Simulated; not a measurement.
A one-dimensional Cd body, 11 atoms a period, stretched and compressed along its axis from its relaxed period of 10.714 Å, atoms relaxed at each length.

```xyz
11
Lattice="14.0000 0.0000 0.0000 0.0000 14.0000 0.0000 0.0000 0.0000 10.7141" Properties=species:S:1:pos:R:3 pbc="T T T"
Cd     8.6722     7.0000     0.0000
Cd     5.8562     8.2853     0.9741
Cd     6.7278     5.3146     1.9478
Cd     8.4007     7.9187     2.9223
Cd     5.3360     7.4784     3.8956
Cd     7.6751     5.4519     4.8705
Cd     7.6751     8.5481     5.8436
Cd     5.3360     6.5216     6.8184
Cd     8.4007     6.0813     7.7917
Cd     6.7278     8.6854     8.7663
Cd     5.8562     5.7147     9.7399
```

Level of theory: PBE (plane waves to 420 eV, PAW). Mesh 1×1×6, which is coarse for a metallic wire with steep bands and was not tested for convergence, so the smaller energy differences and forces are rough. No spin polarisation. One-dimensional cell, images about 11 Å apart. A hypothetical model. It keeps the symmetry and period of its start, so it need not be a minimum against all distortions. Pairing along the axis, which can open a gap, is among the distortions not tried. Buckling under compression is shut out by symmetry and the short period. Energies are free energies at a Fermi–Dirac width of 0.05 eV, from the unstrained cell.

| strain (%) | energy (meV a period) | axial force (nN) | PBE gap (eV) |
|---|---|---|---|
| -3.0 | … | … | … |
| -1.5 | … | … | … |
| 0.0 | 0 | -0.01 | 0.00 |
| +1.5 | +5 | +0.10 | 0.00 |
| +3.0 | +12 | +0.04 | 0.03 |

Question: What belongs in the gaps?

Answer: 
- -3.0, energy (meV a period): +45
- -3.0, axial force (nN): -0.41
- -3.0, PBE gap (eV): 0.00
- -1.5, energy (meV a period): +12
- -1.5, axial force (nN): -0.23
- -1.5, PBE gap (eV): 0.00
